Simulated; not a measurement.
Cell of PtS2 on MoTe2 (MoTe2 trigonal-prismatic (1H); PtS2 octahedral (1T); facing S atop Te, which symmetry holds and which is mostly a maximum against sliding; layers strained to one cell), with its geometry taken from a PBE+D3(BJ) run:

```xyz
6
Lattice="3.5036 0.0000 0.0000 -1.7518 3.0342 0.0000 0.0000 0.0000 27.1800" Properties=species:S:1:pos:R:3 pbc="T T T"
Te     1.7518     1.0114     8.6797
Mo     0.0000     2.0228    10.4959
Te     1.7518     1.0114    12.3127
S      1.7518     1.0114    16.0019
Pt     0.0000     0.0000    17.2632
S      0.0000     2.0228    18.5266
```

All values below come from HSE06 (plane waves to 420 eV, PAW). Scalar-relativistic, without spin–orbit coupling; the runs are not spin-polarised. Its k-point mesh 9×9×1, Fermi–Dirac width 0.01 eV. HSE06 ran on meshes of its own (9×9×1); its edges and gaps are taken over the mesh and over extra points off it, mostly where PBE has its edges. A dipole correction is on.

Task: Give the plane-averaged electrostatic potential energy of an electron along the normal (the smooth PAW potential), about its mean over the cell, from 5 Å under the lowest atom to 5 Å over the highest.

Result: 
```json
[
 {"z (Å)": "3.681", "V (eV)": "4.13"},
 {"z (Å)": "3.964", "V (eV)": "4.13"},
 {"z (Å)": "4.105", "V (eV)": "4.13"},
 {"z (Å)": "4.388", "V (eV)": "4.13"},
 {"z (Å)": "4.530", "V (eV)": "4.13"},
 {"z (Å)": "4.813", "V (eV)": "4.13"},
 {"z (Å)": "4.955", "V (eV)": "4.13"},
 {"z (Å)": "5.238", "V (eV)": "4.13"},
 {"z (Å)": "5.521", "V (eV)": "4.13"},
 {"z (Å)": "5.663", "V (eV)": "4.12"},
 {"z (Å)": "5.946", "V (eV)": "4.10"},
 {"z (Å)": "6.087", "V (eV)": "4.09"},
 {"z (Å)": "6.370", "V (eV)": "4.03"},
 {"z (Å)": "6.512", "V (eV)": "3.98"},
 {"z (Å)": "6.795", "V (eV)": "3.80"},
 {"z (Å)": "7.078", "V (eV)": "3.38"},
 {"z (Å)": "7.220", "V (eV)": "3.01"},
 {"z (Å)": "7.503", "V (eV)": "1.63"},
 {"z (Å)": "7.644", "V (eV)": "0.31"},
 {"z (Å)": "7.928", "V (eV)": "-3.25"},
 {"z (Å)": "8.069", "V (eV)": "-4.06"},
 {"z (Å)": "8.352", "V (eV)": "-2.62"},
 {"z (Å)": "8.635", "V (eV)": "-0.45"},
 {"z (Å)": "8.777", "V (eV)": "-0.70"},
 {"z (Å)": "9.060", "V (eV)": "-3.54"},
 {"z (Å)": "9.202", "V (eV)": "-4.87"},
 {"z (Å)": "9.485", "V (eV)": "-5.44"},
 {"z (Å)": "9.626", "V (eV)": "-5.42"},
 {"z (Å)": "9.909", "V (eV)": "-8.31"},
 {"z (Å)": "10.193", "V (eV)": "-13.00"},
 {"z (Å)": "10.334", "V (eV)": "-14.61"},
 {"z (Å)": "10.617", "V (eV)": "-14.90"},
 {"z (Å)": "10.759", "V (eV)": "-13.54"},
 {"z (Å)": "11.042", "V (eV)": "-9.00"},
 {"z (Å)": "11.183", "V (eV)": "-6.79"},
 {"z (Å)": "11.467", "V (eV)": "-5.39"},
 {"z (Å)": "11.750", "V (eV)": "-5.13"},
 {"z (Å)": "11.891", "V (eV)": "-3.98"},
 {"z (Å)": "12.174", "V (eV)": "-0.97"},
 {"z (Å)": "12.316", "V (eV)": "-0.40"},
 {"z (Å)": "12.599", "V (eV)": "-2.21"},
 {"z (Å)": "12.741", "V (eV)": "-3.50"},
 {"z (Å)": "13.024", "V (eV)": "-3.61"},
 {"z (Å)": "13.307", "V (eV)": "-0.24"},
 {"z (Å)": "13.448", "V (eV)": "1.26"},
 {"z (Å)": "13.732", "V (eV)": "2.78"},
 {"z (Å)": "13.873", "V (eV)": "3.17"},
 {"z (Å)": "14.156", "V (eV)": "3.57"},
 {"z (Å)": "14.439", "V (eV)": "3.60"},
 {"z (Å)": "14.581", "V (eV)": "3.48"},
 {"z (Å)": "14.864", "V (eV)": "2.83"},
 {"z (Å)": "15.006", "V (eV)": "2.16"},
 {"z (Å)": "15.289", "V (eV)": "-0.67"},
 {"z (Å)": "15.430", "V (eV)": "-2.86"},
 {"z (Å)": "15.713", "V (eV)": "-6.39"},
 {"z (Å)": "15.997", "V (eV)": "-7.96"},
 {"z (Å)": "16.138", "V (eV)": "-8.46"},
 {"z (Å)": "16.421", "V (eV)": "-9.67"},
 {"z (Å)": "16.563", "V (eV)": "-10.66"},
 {"z (Å)": "16.846", "V (eV)": "-13.37"},
 {"z (Å)": "16.988", "V (eV)": "-14.87"},
 {"z (Å)": "17.271", "V (eV)": "-16.25"},
 {"z (Å)": "17.554", "V (eV)": "-14.71"},
 {"z (Å)": "17.695", "V (eV)": "-13.17"},
 {"z (Å)": "17.978", "V (eV)": "-10.50"},
 {"z (Å)": "18.120", "V (eV)": "-9.54"},
 {"z (Å)": "18.403", "V (eV)": "-8.39"},
 {"z (Å)": "18.545", "V (eV)": "-7.88"},
 {"z (Å)": "18.828", "V (eV)": "-6.25"},
 {"z (Å)": "19.111", "V (eV)": "-2.60"},
 {"z (Å)": "19.253", "V (eV)": "-0.41"},
 {"z (Å)": "19.536", "V (eV)": "2.35"},
 {"z (Å)": "19.677", "V (eV)": "3.02"},
 {"z (Å)": "19.960", "V (eV)": "3.73"},
 {"z (Å)": "20.102", "V (eV)": "3.90"},
 {"z (Å)": "20.385", "V (eV)": "4.09"},
 {"z (Å)": "20.668", "V (eV)": "4.16"},
 {"z (Å)": "20.810", "V (eV)": "4.18"},
 {"z (Å)": "21.093", "V (eV)": "4.20"},
 {"z (Å)": "21.234", "V (eV)": "4.21"},
 {"z (Å)": "21.518", "V (eV)": "4.21"},
 {"z (Å)": "21.659", "V (eV)": "4.21"},
 {"z (Å)": "21.942", "V (eV)": "4.22"},
 {"z (Å)": "22.225", "V (eV)": "4.22"},
 {"z (Å)": "22.367", "V (eV)": "4.22"},
 {"z (Å)": "22.650", "V (eV)": "4.22"},
 {"z (Å)": "22.792", "V (eV)": "4.22"},
 {"z (Å)": "23.075", "V (eV)": "4.22"},
 {"z (Å)": "23.216", "V (eV)": "4.22"},
 {"z (Å)": "23.499", "V (eV)": "4.22"}
]
```
